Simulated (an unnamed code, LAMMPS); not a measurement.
Amorphous Si, 1000 atoms, melt quenched at 30 K/ps, density 0.99 of the crystal's. Cell 27.44 × 27.44 × 27.44 Å, Si1000, 1000 atoms. Prepared with Tersoff's 1989 multicomponent potential (SiCGe.tersoff) in LAMMPS: melt at 4000 K, cooled from 2800 to 500 K at 30 K/ps at fixed volume, minimised. 

Basis: localised support functions (accuracy medium) on a full density matrix. k-points: zone centre alone; occupations: Fermi-Dirac, 0.030 eV; spin polarisation not allowed. Spin-orbit coupling is left out.

Geometry partly relaxed: the largest remaining force component is 0.397 eV/Å.

What energy, gap and bonding does PBE, support functions at accuracy medium on the grid of 420 eV (unnamed code) give?


energy over the perfect crystal(s), per atom: 0.249 eV/atom
electronic character of the cell: no gap resolved at this smearing
coordination (neighbours within 2.820 Å): 2.3 % 3-fold, 88.6 % 4-fold, 9.1 % 5-fold
Si-Si bonds, mean ± spread: 2.406 ± 0.073 Å
bond angles, mean ± spread: 108.4° ± 14.9°
pressure: -1.12 GPa
